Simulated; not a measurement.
# A computed series for ZnCu2SnSe4: point defects

Take an 8-atom supercell of ZnCu2SnSe4 (space group I-4, No. 82) at its relaxed geometry as the base.

```yaml
crystal:
  lattice:
    - [-2.84950, 2.84950, 5.69111]
    - [2.84950, -2.84950, 5.69111]
    - [5.69900, 0.00000, 0.00000]
  atoms:
    - { symbol: Cu, position: [0.00000, 0.00000, 0.00000] }
    - { symbol: Cu, position: [0.75000, 0.75000, 0.50000] }
    - { symbol: Zn, position: [0.25000, 0.25000, 0.50000] }
    - { symbol: Sn, position: [0.50000, 0.50000, 0.00000] }
    - { symbol: Se, position: [0.63693, 0.10325, 0.52589] }
    - { symbol: Se, position: [0.10325, 0.63693, 0.47411] }
    - { symbol: Se, position: [0.37085, 0.88897, 0.00778] }
    - { symbol: Se, position: [0.88897, 0.37085, 0.99222] }
```

One neutral defect a cell, atoms relaxed at fixed cell.

Method: r2SCAN (PAW; 500 eV plane waves; no spin-orbit coupling), earlier PAW set.

Candidates:
(a) Sn on a Cu site (antisite)
(b) Sn vacancy
(c) Sn on a Zn site (antisite)

Base values:

The pressure is 0.0 GPa.

Task: Order them by pressure, lowest first.

Result: (b) Sn vacancy (-2.3 GPa), (c) Sn on a Zn site (antisite) (5.0 GPa), (a) Sn on a Cu site (antisite) (6.0 GPa)

In so small a cell the defect repeats every few ångströms: this is an ordered compound, not a dilute defect. A case with no gap was solved on a k-mesh chosen for an insulator, which is coarse for it. The final runs are not spin-polarised.
